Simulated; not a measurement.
Structure of molten alumina (Al72O108) (periodic cell): The frame is taken from the liquid, at a set temperature of 3000 K (mean kinetic temperature of the stretch 2869 K), run with the CHGNet potential and a short-range wall. O atoms were pushed apart under 1.9 Å during the dynamics, to hinder bonds among them. The volume is set by the preparation, not predicted. It is a model cell: composition and starting density were chosen by hand, and all elements were melted together. The stretch lasted under a few ps.

```yaml
crystal:
  lattice:
    - [12.83154, 0.00000, 0.00000]
    - [0.00000, 12.83154, 0.00000]
    - [0.00000, 0.00000, 12.83154]
  atoms:
    - { symbol: Al, position: [0.48896, 0.70868, 0.74110] }
    - { symbol: Al, position: [0.65566, 0.29199, 0.62475] }
    - { symbol: Al, position: [0.38356, 0.94962, 0.14730] }
    - { symbol: Al, position: [0.37327, 0.95836, 0.70355] }
    - { symbol: Al, position: [0.28652, 0.54151, 0.89716] }
    - { symbol: Al, position: [0.96663, 0.77116, 0.48394] }
    - { symbol: Al, position: [0.43330, 0.21783, 0.61310] }
    - { symbol: Al, position: [0.67674, 0.11707, 0.14074] }
    - { symbol: Al, position: [0.15829, 0.68485, 0.36793] }
    - { symbol: Al, position: [0.82576, 0.15335, 0.01049] }
    - { symbol: Al, position: [0.99794, 0.31402, 0.62045] }
    - { symbol: Al, position: [0.63717, 0.11643, 0.65040] }
    - { symbol: Al, position: [0.48222, 0.82286, 0.32850] }
    - { symbol: Al, position: [0.98482, 0.09087, 0.18042] }
    - { symbol: Al, position: [0.12531, 0.85136, 0.66400] }
    - { symbol: Al, position: [0.53186, 0.61297, 0.45344] }
    - { symbol: Al, position: [0.09886, 0.78977, 0.11392] }
    - { symbol: Al, position: [0.53138, 0.33944, 0.40070] }
    - { symbol: Al, position: [0.33939, 0.80390, 0.49205] }
    - { symbol: Al, position: [0.82936, 0.45746, 0.57803] }
    - { symbol: Al, position: [0.93235, 0.37359, 0.92102] }
    - { symbol: Al, position: [0.85762, 0.93092, 0.13463] }
    - { symbol: Al, position: [0.71622, 0.37606, 0.88260] }
    - { symbol: Al, position: [0.76702, 0.62341, 0.45221] }
    - { symbol: Al, position: [0.55081, 0.88509, 0.51733] }
    - { symbol: Al, position: [0.20953, 0.25755, 0.63540] }
    - { symbol: Al, position: [0.71314, 0.71486, 0.69344] }
    - { symbol: Al, position: [0.78285, 0.73993, 0.88314] }
    - { symbol: Al, position: [0.22827, 0.80932, 0.90784] }
    - { symbol: Al, position: [0.45797, 0.17579, 0.03581] }
    - { symbol: Al, position: [0.83745, 0.95537, 0.94039] }
    - { symbol: Al, position: [0.59816, 0.91100, 0.74161] }
    - { symbol: Al, position: [0.34549, 0.52683, 0.35202] }
    - { symbol: Al, position: [0.76283, 0.45963, 0.30668] }
    - { symbol: Al, position: [0.18743, 0.96577, 0.30928] }
    - { symbol: Al, position: [0.84108, 0.21360, 0.52053] }
    - { symbol: Al, position: [0.09771, 0.18889, 0.44154] }
    - { symbol: Al, position: [0.01483, 0.33266, 0.10068] }
    - { symbol: Al, position: [0.73423, 0.52283, 0.03990] }
    - { symbol: Al, position: [0.68746, 0.94363, 0.29672] }
    - { symbol: Al, position: [0.06896, 0.56267, 0.98055] }
    - { symbol: Al, position: [0.28193, 0.71826, 0.21016] }
    - { symbol: Al, position: [0.43304, 0.94459, 0.94410] }
    - { symbol: Al, position: [0.16313, 0.36614, 0.91097] }
    - { symbol: Al, position: [0.21198, 0.99454, 0.03496] }
    - { symbol: Al, position: [0.40662, 0.28707, 0.23217] }
    - { symbol: Al, position: [0.54483, 0.51968, 0.90496] }
    - { symbol: Al, position: [0.20842, 0.38432, 0.24305] }
    - { symbol: Al, position: [0.59259, 0.48390, 0.68489] }
    - { symbol: Al, position: [0.29677, 0.02673, 0.52904] }
    - { symbol: Al, position: [0.13167, 0.47346, 0.73833] }
    - { symbol: Al, position: [0.38804, 0.51041, 0.61831] }
    - { symbol: Al, position: [0.79689, 0.85530, 0.50383] }
    - { symbol: Al, position: [0.39254, 0.23212, 0.81120] }
    - { symbol: Al, position: [0.06488, 0.15867, 0.85628] }
    - { symbol: Al, position: [0.98084, 0.72853, 0.82392] }
    - { symbol: Al, position: [0.72799, 0.21218, 0.31362] }
    - { symbol: Al, position: [0.47124, 0.70488, 0.01807] }
    - { symbol: Al, position: [0.96297, 0.27664, 0.29764] }
    - { symbol: Al, position: [0.98821, 0.47100, 0.35029] }
    - { symbol: Al, position: [0.92477, 0.59163, 0.67632] }
    - { symbol: Al, position: [0.18162, 0.61898, 0.57979] }
    - { symbol: Al, position: [0.97630, 0.69509, 0.23239] }
    - { symbol: Al, position: [0.22511, 0.04607, 0.79388] }
    - { symbol: Al, position: [0.59772, 0.65056, 0.22734] }
    - { symbol: Al, position: [0.34563, 0.37202, 0.03119] }
    - { symbol: Al, position: [0.60086, 0.12163, 0.90169] }
    - { symbol: Al, position: [0.82306, 0.13503, 0.77880] }
    - { symbol: Al, position: [0.47225, 0.07556, 0.35008] }
    - { symbol: Al, position: [0.64401, 0.82534, 0.10843] }
    - { symbol: Al, position: [0.96462, 0.04348, 0.62931] }
    - { symbol: Al, position: [0.21622, 0.22265, 0.09530] }
    - { symbol: O, position: [0.42587, 0.37829, 0.33405] }
    - { symbol: O, position: [0.63484, 0.65495, 0.52023] }
    - { symbol: O, position: [0.28501, 0.32398, 0.88924] }
    - { symbol: O, position: [0.96190, 0.47716, 0.03044] }
    - { symbol: O, position: [0.42615, 0.03216, 0.06016] }
    - { symbol: O, position: [0.62252, 0.80488, 0.25792] }
    - { symbol: O, position: [0.86218, 0.50840, 0.42909] }
    - { symbol: O, position: [0.89776, 0.38757, 0.30282] }
    - { symbol: O, position: [0.40483, 0.50516, 0.95171] }
    - { symbol: O, position: [0.04246, 0.75004, 0.60237] }
    - { symbol: O, position: [0.53389, 0.28876, 0.54557] }
    - { symbol: O, position: [0.72102, 0.95600, 0.14683] }
    - { symbol: O, position: [0.18559, 0.50980, 0.98790] }
    - { symbol: O, position: [0.22586, 0.50858, 0.29970] }
    - { symbol: O, position: [0.50982, 0.83469, 0.01856] }
    - { symbol: O, position: [0.94032, 0.44647, 0.66317] }
    - { symbol: O, position: [0.81523, 0.59544, 0.57098] }
    - { symbol: O, position: [0.75054, 0.48164, 0.16009] }
    - { symbol: O, position: [0.21823, 0.37810, 0.09592] }
    - { symbol: O, position: [0.14244, 0.87320, 0.00580] }
    - { symbol: O, position: [0.49830, 0.21299, 0.31271] }
    - { symbol: O, position: [0.47777, 0.75045, 0.45019] }
    - { symbol: O, position: [0.94649, 0.79731, 0.13343] }
    - { symbol: O, position: [0.90621, 0.83590, 0.87956] }
    - { symbol: O, position: [0.70344, 0.03643, 0.74756] }
    - { symbol: O, position: [0.73961, 0.21929, 0.88407] }
    - { symbol: O, position: [0.58530, 0.12459, 0.04716] }
    - { symbol: O, position: [0.73756, 0.18612, 0.60491] }
    - { symbol: O, position: [0.87572, 0.12948, 0.66389] }
    - { symbol: O, position: [0.14987, 0.73093, 0.22833] }
    - { symbol: O, position: [0.11825, 0.90848, 0.21298] }
    - { symbol: O, position: [0.79502, 0.83861, 0.02748] }
    - { symbol: O, position: [0.30620, 0.93334, 0.87331] }
    - { symbol: O, position: [0.29197, 0.68220, 0.88412] }
    - { symbol: O, position: [0.18236, 0.16109, 0.53101] }
    - { symbol: O, position: [0.13129, 0.36339, 0.62976] }
    - { symbol: O, position: [0.06742, 0.39590, 0.83800] }
    - { symbol: O, position: [0.93566, 0.23200, 0.17421] }
    - { symbol: O, position: [0.47245, 0.44590, 0.67815] }
    - { symbol: O, position: [0.92592, 0.02467, 0.02885] }
    - { symbol: O, position: [0.58384, 0.25045, 0.72620] }
    - { symbol: O, position: [0.67111, 0.32955, 0.33821] }
    - { symbol: O, position: [0.33603, 0.27215, 0.68250] }
    - { symbol: O, position: [0.61581, 0.60455, 0.70678] }
    - { symbol: O, position: [0.25415, 0.99798, 0.65874] }
    - { symbol: O, position: [0.08404, 0.57631, 0.65216] }
    - { symbol: O, position: [0.55452, 0.96909, 0.62666] }
    - { symbol: O, position: [0.85291, 0.20741, 0.38251] }
    - { symbol: O, position: [0.09310, 0.69803, 0.01978] }
    - { symbol: O, position: [0.33614, 0.22130, 0.05509] }
    - { symbol: O, position: [0.62030, 0.68978, 0.10003] }
    - { symbol: O, position: [0.23614, 0.93519, 0.43148] }
    - { symbol: O, position: [0.88637, 0.00253, 0.23149] }
    - { symbol: O, position: [0.13207, 0.58319, 0.44962] }
    - { symbol: O, position: [0.62006, 0.43485, 0.98536] }
    - { symbol: O, position: [0.30234, 0.72233, 0.36139] }
    - { symbol: O, position: [0.25131, 0.76736, 0.60512] }
    - { symbol: O, position: [0.42942, 0.09872, 0.70978] }
    - { symbol: O, position: [0.63735, 0.45581, 0.81295] }
    - { symbol: O, position: [0.84274, 0.32489, 0.59765] }
    - { symbol: O, position: [0.27333, 0.50934, 0.52504] }
    - { symbol: O, position: [0.74578, 0.81976, 0.62029] }
    - { symbol: O, position: [0.26424, 0.48766, 0.74840] }
    - { symbol: O, position: [0.10914, 0.27103, 0.00744] }
    - { symbol: O, position: [0.84742, 0.74247, 0.43522] }
    - { symbol: O, position: [0.52225, 0.65496, 0.89273] }
    - { symbol: O, position: [0.69161, 0.42889, 0.61298] }
    - { symbol: O, position: [0.46092, 0.52928, 0.49405] }
    - { symbol: O, position: [0.53722, 0.94900, 0.39545] }
    - { symbol: O, position: [0.06013, 0.08812, 0.32594] }
    - { symbol: O, position: [0.39667, 0.83081, 0.23092] }
    - { symbol: O, position: [0.00483, 0.18221, 0.55598] }
    - { symbol: O, position: [0.14951, 0.09676, 0.10376] }
    - { symbol: O, position: [0.29153, 0.88317, 0.05872] }
    - { symbol: O, position: [0.44836, 0.32607, 0.10889] }
    - { symbol: O, position: [0.06386, 0.98734, 0.69642] }
    - { symbol: O, position: [0.49982, 0.23152, 0.92011] }
    - { symbol: O, position: [0.03814, 0.31782, 0.42796] }
    - { symbol: O, position: [0.86936, 0.28575, 0.99128] }
    - { symbol: O, position: [0.83220, 0.43861, 0.87175] }
    - { symbol: O, position: [0.36590, 0.65486, 0.11992] }
    - { symbol: O, position: [0.48008, 0.62274, 0.31455] }
    - { symbol: O, position: [0.73932, 0.06008, 0.95055] }
    - { symbol: O, position: [0.53950, 0.00055, 0.87068] }
    - { symbol: O, position: [0.90426, 0.93526, 0.51963] }
    - { symbol: O, position: [0.42544, 0.84243, 0.76664] }
    - { symbol: O, position: [0.67061, 0.81871, 0.80761] }
    - { symbol: O, position: [0.68460, 0.56581, 0.34905] }
    - { symbol: O, position: [0.97181, 0.25659, 0.79439] }
    - { symbol: O, position: [0.35764, 0.09487, 0.85547] }
    - { symbol: O, position: [0.27036, 0.26612, 0.26567] }
    - { symbol: O, position: [0.66570, 0.07957, 0.27242] }
    - { symbol: O, position: [0.00120, 0.56434, 0.26576] }
    - { symbol: O, position: [0.03036, 0.58791, 0.84694] }
    - { symbol: O, position: [0.92577, 0.04475, 0.83442] }
    - { symbol: O, position: [0.74408, 0.91317, 0.40894] }
    - { symbol: O, position: [0.12913, 0.05738, 0.89502] }
    - { symbol: O, position: [0.83784, 0.68992, 0.77250] }
    - { symbol: O, position: [0.17944, 0.17882, 0.73700] }
    - { symbol: O, position: [0.06979, 0.34802, 0.23542] }
    - { symbol: O, position: [0.37981, 0.91891, 0.55808] }
    - { symbol: O, position: [0.04358, 0.75066, 0.36832] }
    - { symbol: O, position: [0.73967, 0.22509, 0.15569] }
    - { symbol: O, position: [0.75024, 0.63077, 0.96974] }
    - { symbol: O, position: [0.32406, 0.02526, 0.24891] }
    - { symbol: O, position: [0.11550, 0.80246, 0.79271] }
    - { symbol: O, position: [0.38814, 0.11808, 0.47049] }
    - { symbol: O, position: [0.39311, 0.64207, 0.64870] }
```

All values below come from PBE, scalar-relativistic without spin-orbit coupling (plane waves to 420 eV, PAW). Sampling: the zone centre alone; Fermi-Dirac width 0.1 eV; no spin polarisation.

**Question.** What static pressure (without the ions' kinetic part) does the frame have on this sampling and cutoff?

**Answer.** 0.31 GPa

**Question.** Which atoms bear the largest forces, and how large is the r.m.s. force component?

**Answer.** O116 (9.12 eV/Å along [0.09, 0.99, 0.14]), O140 (8.80 eV/Å along [-0.51, -0.85, 0.11]), Al16 (8.38 eV/Å along [0.49, 0.74, -0.46]), O89 (7.65 eV/Å along [0.31, 0.13, 0.94]), Al52 (7.35 eV/Å along [-0.78, 0.43, -0.46]), Al12 (6.79 eV/Å along [-0.39, -0.71, 0.59]), Al22 (6.20 eV/Å along [0.17, -0.76, -0.63]), Al55 (5.89 eV/Å along [-0.64, 0.41, -0.65]). The r.m.s. component is 2.06 eV/Å.
